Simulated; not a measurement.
# ZnS: band gap against strain

ZnS (zinc blende, F-43m, 20.162 Å³/atom at rest) under an equal strain ε in the (001) plane with the normal axis free, as in a coherent film. PBE in a plane-wave DFT program (PAW, default set), 420 eV, 10×10×10 Γ-centred mesh, Fermi-Dirac smearing 0.05 eV; ions are relaxed within the symmetry of each cell. Gaps are the smallest over the k-mesh and a band path, without spin-orbit coupling; in all rows the valence edge lies at Γ and the conduction edge at Γ.

Here s stands for strain and Eg for gap.

| strain (%) | gap (eV) |
|---|---|
| -3.00 | ? |
| -1.50 | 2.029 |
| -1.00 | 2.025 |
| -0.50 | 2.020 |
| 0.00 | 2.015 |

**Question.** Fit Eg against s with a straight line, and predict the withheld value at s = -3.00.

**Answer.** Means: s -0.75000, Eg 2.0223. About the means, the sum of products is -0.011750 and the sum of squares of s is 1.2500; the slope is their ratio. Least squares gives Eg = 2.0152 - 0.00940·s. Residuals (row less fit): -0.0003, 0.0004, 0.0001, -0.0002; standard error 0.0004 (degrees of freedom: 2). Over these rows the gap moves by -0.94 ± 0.03 eV per unit strain. At the withheld row, Eg = 2.0152 - 0.00940 × (-3.0) = 2.0434 eV. The calculation gives 2.034 eV, 0.0094 eV below the prediction (49.5 % of the range of Eg in the table). The row lies outside the fitted rows, so this is an extrapolation. The fitted rows scatter only by rounding.

One order more, fitted to all 7 runs of the series, follows each within 0.001, so the miss is the next term of a smooth law. Rows are the converged runs of the series near zero and its far end; series whose fitted rows scatter by over a few per cent of the range, as at a crossing or softening among them, aren't shown in this form. Most that stay on the fit to the last digits aren't either.
